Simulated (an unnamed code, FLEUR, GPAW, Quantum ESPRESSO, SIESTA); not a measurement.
## One structure in several programs: CrO2 (P4_2/mnm, 6 atoms in the cell)

Self-consistent single point, at a second geometry (lattice scaled by 0.98). First geometry:

```
CrO2
1.0
    4.45152     0.00000     0.00000
    0.00000     4.45152     0.00000
    0.00000     0.00000     2.94186
Cr O
2 4
Direct
  0.00000   0.00000   0.50000
  0.50000   0.50000   0.00000
  0.19726   0.19726   0.00000
  0.80274   0.80274   0.00000
  0.30274   0.69726   0.50000
  0.69726   0.30274   0.50000
```
Moments meant for the start (each program seeds them in its own way; μB, in the order of the atoms Cr Cr O O O O): 3.0 3.0 0.0 0.0 0.0 0.0.

Shared settings, as the unnamed code writes them: kpoints.mp_grid.grid = 5 5 7; scf.occupations.method = fermi_dirac; scf.occupations.width = 0.0073 Ry. Potentials and cutoffs stand in the table.

```tsv
code	model	ΔF from the first geometry (meV/atom)	pressure (GPa)	largest force (eV/Å)	size of the net moment (μB/atom)	cutoff
FLEUR	PBE, all-electron FLAPW (FLEUR), scalar-relativistic valence	17.5	–	0.009	0.67	Kmax 4.7 1/bohr
unnamed code	PBE, PAW files	17.5	12.80	0.036	0.67	30.9 Ry
SIESTA	GGA PBE, numerical atomic orbitals DZP, PseudoDojo PBE standard norm-conserving potentials (rewritten from UPF to PSML)	15.1	12.35	0.043	0.67	grid 300 Ry
Quantum ESPRESSO	PBE, PseudoDojo standard norm-conserving (PBE) pseudopotentials	16.5	12.99	0.034	0.67	95 Ry
GPAW	PBE, GPAW PAW datasets PBE (gpaw-data 1.0.1)	38.1	–	0.084	0.67	950 eV
```

For the unnamed code (by 0.5 GPa) the energy change implies a higher mean pressure, against the two pressures, than for the other programs: a sign of finite-basis (Pulay) stress.

A dash marks a value that a program does not give, or that is left out as unsure.

On the unnamed code's run: the magnetic order is the one reached from the typed start; others were not searched systematically.

The spread over the programs that give each value: ΔF from the first geometry within 23.0 meV/atom; pressure within 0.64 GPa; largest force within 0.075 eV/Å; size of the net moment within 0.00 μB/atom. Most of the spread in ΔF comes from GPAW, whose 38.1 meV/atom is about twice the other programs' values at the same net moment and far more than the pressures of the others allow. Its energy change is thus most likely a numerical artefact of these runs, not an effect of PBE or of the compression, and its largest force, also about twice that of the other pseudopotential and PAW runs, is doubtful too.

SIESTA uses small atom-centred bases, whose incompleteness enters pressures, forces and empty levels differently from a plane-wave cutoff. FLEUR treats all electrons, but the usual bases taken here (sphere radii, linearisation, local orbitals, empty states) were not tested for convergence, so the values are no reference for the others. The unnamed code's pressure is given at a fixed set of plane waves, as the other plane-wave codes print theirs; with its correction for the finite basis it is 13.35 GPa (the shift of 0.55 GPa shows how far the cutoff is from converged). The pressure of GPAW is left out: its cutoff lies under the one at which its stress was checked.

The starting cell comes from a database of computed structures (which also holds hypothetical and non-ambient phases and stackings), without a prior relaxation at this level. Its lattice was rescaled by a random factor within 2.5 % of one. For this run, on top of that: lattice scaled by 0.98.

Keys are those of the unnamed code.
